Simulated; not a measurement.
A periodic model of amorphous C128:

```xyz
128
Lattice="10.5737 -0.2407 0.0782 -0.2398 10.5889 0.1100 0.0782 0.1101 10.3800" Properties=species:S:1:pos:R:3 pbc="T T T"
C      7.0588     6.0522     6.5511
C      7.1803     0.3852     1.9382
C      2.7449     0.7672     5.5421
C      8.1989     9.6146     6.6248
C      4.4331     4.3949     7.7893
C     10.3733     4.9717     9.7896
C      0.3940     0.7826     2.8699
C      1.5181     6.9821     9.8843
C      0.3200     7.8051     9.0198
C      5.0014     8.0327    10.2296
C      9.4921     0.0091     6.3727
C      4.9730     9.3870     9.6782
C      0.9112     1.3096     6.9946
C      1.8215     1.8710     7.8156
C      8.3999     8.1954     8.7077
C     10.3410     4.4894     2.5262
C      6.9031     1.2841     7.8600
C      3.0567     2.9256     2.9123
C      2.9639     8.0786     5.0250
C      7.9436     5.2707     0.2889
C      1.9684     4.9246     8.4907
C      8.9864     7.2658     3.3057
C      8.0396     6.7482     2.4207
C      4.3726     0.7653     3.0604
C      0.6135     9.3664     0.6223
C      3.9103     0.4044     5.6341
C      3.5384     6.6282     8.1383
C      8.6073     0.5625     1.8201
C      2.5706     0.8183     1.3247
C      0.5829     5.7872     0.2833
C      6.2263     2.5415     7.2151
C      5.9157    10.2094     6.2713
C      2.6884     3.8105     3.9279
C      1.5414     4.6149     5.7223
C     10.2350     4.3296     7.5811
C      9.5301     0.2464     2.8086
C      9.4285     0.8048     8.7202
C      6.7318     3.1349     5.9378
C      8.2134     6.6856     1.0070
C      6.4369    -0.0035     7.6240
C      5.1671     0.0072     5.2358
C     10.1897     7.7280     2.6848
C      0.5351     4.7022     8.5969
C      9.5227     7.7457     9.4966
C      0.1775     4.6314     6.1779
C      1.0869     0.7186     1.6314
C      1.4195     1.0487     5.5598
C      4.6545     2.8343     4.5881
C      8.9248     1.1505     0.5721
C      4.0416     4.3632     1.4665
C      8.0453     1.2950     8.8616
C      6.5652     6.4063     4.1652
C      6.8792     3.3029     3.4152
C      7.4115    10.0889     4.3372
C      8.9864     5.1024     9.5067
C      3.2119     2.0141     0.6732
C      2.7687     4.1488     6.2093
C      8.7084     8.4809     7.4030
C      0.7595     7.8240     3.3905
C      9.9062     7.6446     5.5018
C      6.6893    -0.0859     3.2497
C      4.3740     7.1270     3.3618
C      5.2733     0.8837     0.1856
C      7.9189     4.9324     7.0811
C      5.7370     6.3496     6.8275
C      4.7128     5.7604     7.7479
C      0.2505     4.6331     3.7827
C      5.2575     6.8300     4.4311
C      9.9108     7.9303     6.8941
C      3.1337     7.6767     7.3145
C      3.9178     7.4671     0.6918
C      7.0976     9.7939     5.6937
C      2.8324     2.6240     8.1791
C      3.4800     0.1589     2.2258
C      8.2583     3.5977     3.5912
C      5.8418     5.9927     1.6717
C      3.0422    10.0678     0.9941
C      7.8885     3.8959     5.9993
C      4.4359     6.6578     1.9028
C      1.6950     8.2161     5.5948
C      0.4139     0.1911     0.3712
C      2.4397     7.7716     0.3700
C      4.1605     2.3497     8.7442
C      0.5109     7.9807     7.6427
C      5.1140     3.0586     7.8267
C      5.0008     7.0943     5.7982
C      6.6328     3.7725     1.9865
C      4.2864    10.2224     0.1432
C      8.7991     7.1224     4.7368
C      2.0535     6.0527     2.1289
C      7.8082     1.5054    10.2558
C      0.5464     0.8673     4.4327
C      7.8670     4.2309     1.4183
C      9.8811     0.1722     5.0274
C      7.5586     6.5477     5.1817
C      3.8537     7.7798     6.0701
C      5.4328     4.5155     1.6134
C     10.1876     8.1402     1.2923
C      2.4205     6.1251     8.9481
C      1.5587     4.5296     4.2764
C      6.1042     3.0044     4.6322
C      8.7605    10.3866     4.1174
C      8.7071     3.9343     4.8766
C      6.8175     6.3134     2.8109
C      2.9409     4.0749     7.6960
C     10.1343     0.6326     7.4407
C      8.9574     4.0653     2.3910
C      4.0887     2.1046     3.4630
C      2.0118     9.0335     0.7019
C      3.3632     5.5938     1.7843
C      1.9888     7.2517     2.9480
C      6.1629     9.5419     8.8265
C      1.7515     8.0250     6.9874
C      8.8633     4.7668     8.0854
C      6.5948     0.9619     0.6997
C      7.0284     8.4477     9.1624
C     10.0234     0.7309    10.1063
C      4.3329     1.9168    10.0137
C      3.2570     3.1055     1.4840
C     10.0147     4.3463     5.0215
C      3.5530     3.6440     5.0983
C      3.1314     7.6167     3.7214
C      5.4270     0.0998     3.8135
C      6.7912     6.3244     0.4192
C      9.2141     7.5690     0.5033
C      0.5725     8.0339     4.7891
C      0.7625     5.4531     1.5876
C      6.3243     7.5368    10.0123
```

All values below come from PBE-D3(BJ), scalar-relativistic without spin-orbit coupling (plane waves to 420 eV, PAW). In the spin-polarised cell the level spacing at the Fermi energy can part levels of unlike spin.

A CHGNet melt-quench gave the starting glass, which DFT then relaxed. The hot cell started wider than the set density and was brought back towards it in steps. It is the lowest in DFT energy of 4 quenches. It is a model cell: composition and starting density were chosen by hand, and all elements were melted together. The geometry includes D3(BJ) dispersion. A short ab initio anneal came between quench and relaxation. Its density started from a set value of 2.24 and ended at 2.20 g/cm³. Cooling (nominally 820 K/ps over its main leg) ran many orders faster than in experiment, which tends to leave more defects and strain. A cell of this size samples the disorder only roughly. Volume and shape were free in the relaxation. On a 2×2×2 Γ-centred mesh force components of up to 0.26 eV/Å stay, since the relaxation ran on one k-point at (1/4, 1/4, 1/4).

Cut-offs for bonds: C-C 1.76 Å.

Give the coordination numbers, mean bond lengths and angles.


| Property | Value |
|---|---|
| Mean coordination of C | 3.05 (3 with 2, 116 with 3, 9 with 4) |
| Mean C-C bond | 1.450 Å (spread 0.063 Å, 195 counted) |
| Bond angle at C | mean 117.9°, spread 12.3° |

Which atoms depart from the most common coordination of their element?

C3 has 2 (C26 1.22 Å, C47 1.36 Å); C8 has 4 (C99 1.56 Å, C30 1.59 Å, C82 1.60 Å, C9 1.69 Å); C14 has 2 (C73 1.31 Å, C13 1.35 Å); C20 has 4 (C55 1.54 Å, C93 1.54 Å, C124 1.57 Å, C39 1.61 Å); C26 has 2 (C3 1.22 Å, C41 1.38 Å); C29 has 4 (C74 1.44 Å, C56 1.51 Å, C46 1.52 Å, C77 1.58 Å); C39 has 4 (C23 1.43 Å, C125 1.43 Å, C124 1.58 Å, C20 1.61 Å); C76 has 4 (C104 1.53 Å, C97 1.53 Å, C79 1.57 Å, C124 1.61 Å); C77 has 4 (C109 1.49 Å, C88 1.52 Å, C74 1.52 Å, C29 1.58 Å); C79 has 4 (C110 1.52 Å, C62 1.53 Å, C71 1.55 Å, C76 1.57 Å); C105 has 4 (C57 1.50 Å, C21 1.52 Å, C5 1.53 Å, C73 1.53 Å); C124 has 4 (C128 1.46 Å, C20 1.57 Å, C39 1.58 Å, C76 1.61 Å).
